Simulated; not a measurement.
A structure of MoTe2 on MoTe2 on MoTe2 on MoTe2 (MoTe2 trigonal-prismatic (1H); facing Te atop Te, which symmetry holds and which is mostly a maximum against sliding) off equilibrium:

```
CELL_PARAMETERS angstrom
      3.50361     0.00000     0.00000
     -1.75181     3.03422     0.00000
      0.00000     0.00000    41.78000
ATOMIC_POSITIONS crystal
  Te 0.66667 0.33333 0.21541
  Mo 0.33333 0.66667 0.25874
  Te 0.66667 0.33333 0.30206
  Te 0.66667 0.33333 0.37626
  Mo 0.00000 0.00000 0.41958
  Te 0.66667 0.33333 0.46290
  Te 0.66667 0.33333 0.53710
  Mo 0.33333 0.66667 0.58042
  Te 0.66667 0.33333 0.62374
  Te 0.66667 0.33333 0.69794
  Mo 0.00000 0.00000 0.74126
  Te 0.66667 0.33333 0.78459
```

These are PBE+D3(BJ) (plane waves to 420 eV, PAW) values and carry that method's errors. No spin–orbit coupling; the runs are not spin-polarised. Its k-point mesh 9×9×1, Fermi–Dirac width 0.01 eV. A dipole correction is on.

Question: What forces act on the atoms (eV/Å, in the order given)?

Answer: 
```
atom     Fx     Fy      Fz
----  -----  -----  ------
Te1   0.000  0.000  -0.053
Mo2   0.000  0.000  -0.255
Te3   0.000  0.000  -1.204
Te4   0.000  0.000   1.262
Mo5   0.000  0.000   0.000
Te6   0.000  0.000  -1.260
Te7   0.000  0.000   1.260
Mo8   0.000  0.000   0.000
Te9   0.000  0.000  -1.261
Te10  0.000  0.000   1.205
Mo11  0.000  0.000   0.255
Te12  0.000  0.000   0.053
```
